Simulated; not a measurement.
Structure of amorphous In₁₂Ga₁₂Zn₁₂O₄₈ (periodic cell):

```xyz
84
Lattice="10.1994 0.4307 -0.0382 0.4307 10.9476 0.0308 -0.0382 0.0308 9.7714" Properties=species:S:1:pos:R:3 pbc="T T T"
In     1.6040     4.3385     7.7263
In     5.6550    10.6433     6.4747
In     0.2151     5.2015     1.9601
In     1.9636    10.8363     7.7536
In     7.5828     8.0319     7.1225
In     2.6153     4.9228     4.6385
In     1.1599     8.5079     3.0022
In     9.0343    10.3511     5.1950
In     9.2500     6.2615     8.9300
In     3.7507     6.3777     1.5892
In     4.5392     2.8568     2.4501
In     5.6017     9.1171     3.3854
Ga     8.4239     7.5136     3.6990
Ga     6.0261    11.1262     0.2502
Ga     9.8731     2.0788     5.2585
Ga     4.9897     3.8815     9.3730
Ga     4.0658     2.3199     5.7544
Ga     3.2610     8.1854     5.9415
Ga     8.8894    11.0511     8.5725
Ga     2.7626     2.0924     9.6725
Ga     6.8062     6.8389     0.8135
Ga     9.8201     2.7583     9.3995
Ga     3.2003    10.0880     1.3494
Ga     9.0584     5.0234     5.1874
Zn     8.8079     8.9421     1.0222
Zn     2.6400     0.2637     4.5012
Zn     7.2250     2.9993     7.1785
Zn     4.6435     8.4956     8.6081
Zn     5.0886     5.8264     6.9879
Zn     8.4437     0.7699     2.1226
Zn     5.7238     5.6773     4.0316
Zn     0.9954     1.7705     2.5951
Zn     0.5046     6.9518     6.0544
Zn     1.3041     8.0381     9.1844
Zn     6.4791     1.4609     4.2581
Zn     7.9339     3.7874     2.2473
O      1.1954     2.0850     8.4036
O     10.1142     0.5161     6.2912
O      2.5462     8.2661     1.2151
O      4.2718     1.4551     4.0612
O      5.9700     4.3996     7.9085
O      8.5399     1.2453     4.1617
O      5.0953     4.6222     1.3004
O      7.9021    10.8224     0.4856
O      3.0127     3.6739     6.3053
O      1.2976     1.8523     4.4761
O      8.4599     6.0793     7.0013
O      2.5666     0.1942     9.5884
O      2.1967    10.4564     2.8652
O      7.9889     5.4177     1.0147
O      3.1408     3.9211     9.1143
O      7.5625     5.9814     4.3938
O      7.2807     8.0598     2.3010
O      8.7997     3.3951     6.0367
O      9.4854     4.3098     3.3266
O     10.5327    10.2623     8.9397
O      3.2533     0.7102     6.5286
O      4.2429     9.5084     5.0311
O      4.8882     1.9528     0.0880
O      4.7814     7.1736     3.2486
O      0.6908     4.9795     5.6754
O      5.0931     7.0680     0.1210
O      8.3567     2.0040     8.5107
O      4.6099     4.1664     4.1832
O      0.9740     6.4458     7.9516
O      5.5575    10.1954     8.5169
O      3.5367     6.3413     5.9591
O     10.1834     7.1525     3.3811
O      2.5960     2.3796     1.7119
O      6.8393    10.3282     4.6213
O      2.8564     8.7940     7.7349
O     10.2425     7.4768     0.6810
O      5.8879     1.8602     6.2079
O      7.9717    10.2190     7.1538
O      1.5801     8.2883     5.0925
O      2.2515     5.3388     2.5951
O      6.6788     2.3497     2.4970
O      0.1378     4.1494     9.6386
O      9.4539     9.8488     2.7405
O      7.7695     7.8696     9.2752
O      5.0664    10.2427     1.6641
O      8.8742     8.2917     5.3929
O      9.6524     2.1399     1.3744
O      5.5608     7.7541     6.9245
```

These are PBE, scalar-relativistic without spin-orbit coupling (plane waves to 420 eV, PAW) values and carry that method's errors.

A CHGNet melt-quench gave the starting glass, which DFT then relaxed. O atoms were pushed apart under 1.9 Å during the dynamics, to hinder bonds among them. The hot cell started wider than the set density and was brought back towards it in steps. It is the lowest in DFT energy of 4 quenches. It is a model cell: composition and starting density were chosen by hand, and all elements were melted together. No dispersion term was used. A short ab initio anneal came between quench and relaxation. Its density started from a set value of 5.84 and ended at 5.74 g/cm³. Cooling (nominally 340 K/ps over its main leg) ran many orders faster than in experiment, which tends to leave more defects and strain. One small periodic cell is one sample of the glass; other quenches scatter about these values. Volume and shape were free in the relaxation.

Cut-offs for bonds: In-In 3.12 Å, In-Ga 2.90 Å, In-Zn 2.90 Å, In-O 2.72 Å, Ga-Ga 2.68 Å, Ga-Zn 2.68 Å, Ga-O 2.30 Å, Zn-Zn 2.68 Å, Zn-O 2.56 Å, O-O 1.58 Å. Two cations that share two anions don't count as bonded, nor two that share one unless they lie closer than In-In 3.04 Å, In-Ga 2.82 Å, In-Zn 2.82 Å, Ga-Ga 2.61 Å, Ga-Zn 2.61 Å, Zn-Zn 2.61 Å.

Give the coordination numbers, mean bond lengths and angles.


The mean coordination of In by anions comes out as 5.58 (5 with 5, 7 with 6), the mean coordination of Ga by anions is 4.17 (10 with 4, 2 with 5) and the mean coordination of Zn by anions comes out as 4.25 (2 with 3, 5 with 4, 5 with 5). The mean coordination of O comes out as 3.50 (24 with 3, 24 with 4) and the mean In-O bond comes out as 2.212 Å (spread 0.116 Å, 67 counted). The mean Zn-O bond comes out as 2.060 Å (spread 0.130 Å, 51 counted), the mean Ga-O bond is 1.908 Å (spread 0.069 Å, 50 counted) and the bond angle at In is mean 104.4°, spread 28.5°. The bond angle at Ga comes out as mean 108.3°, spread 16.8° and the bond angle at Zn is mean 108.1°, spread 23.7°. The bond angle at O is mean 111.0°, spread 16.2°.

List the pairs of like atoms that count as bonded by the rules above.

There are none by these rules.

What Bader charges do the atoms carry, from a run on the zone centre alone?

Means (range): In +1.83 e (+1.78 to +1.88), Ga +1.82 e (+1.80 to +1.86), Zn +1.24 e (+1.18 to +1.29), O -1.22 e (-1.27 to -1.19).
```csv
atom,charge (e)
In1,+1.85
In2,+1.83
In3,+1.82
In4,+1.88
In5,+1.79
In6,+1.84
In7,+1.81
In8,+1.83
In9,+1.78
In10,+1.83
In11,+1.85
In12,+1.83
Ga13,+1.80
Ga14,+1.86
Ga15,+1.82
Ga16,+1.81
Ga17,+1.82
Ga18,+1.84
Ga19,+1.81
Ga20,+1.84
Ga21,+1.80
Ga22,+1.81
Ga23,+1.80
Ga24,+1.86
Zn25,+1.26
Zn26,+1.27
Zn27,+1.29
Zn28,+1.24
Zn29,+1.21
Zn30,+1.28
Zn31,+1.18
Zn32,+1.24
Zn33,+1.23
Zn34,+1.27
Zn35,+1.24
Zn36,+1.21
O37,-1.23
O38,-1.24
O39,-1.23
O40,-1.23
O41,-1.20
O42,-1.22
O43,-1.22
O44,-1.23
O45,-1.21
O46,-1.20
O47,-1.20
O48,-1.24
O49,-1.22
O50,-1.23
O51,-1.25
O52,-1.23
O53,-1.24
O54,-1.24
O55,-1.19
O56,-1.25
O57,-1.23
O58,-1.22
O59,-1.27
O60,-1.22
O61,-1.20
O62,-1.21
O63,-1.24
O64,-1.21
O65,-1.20
O66,-1.22
O67,-1.21
O68,-1.22
O69,-1.23
O70,-1.21
O71,-1.23
O72,-1.22
O73,-1.23
O74,-1.23
O75,-1.23
O76,-1.19
O77,-1.20
O78,-1.22
O79,-1.23
O80,-1.24
O81,-1.25
O82,-1.21
O83,-1.23
O84,-1.22
```
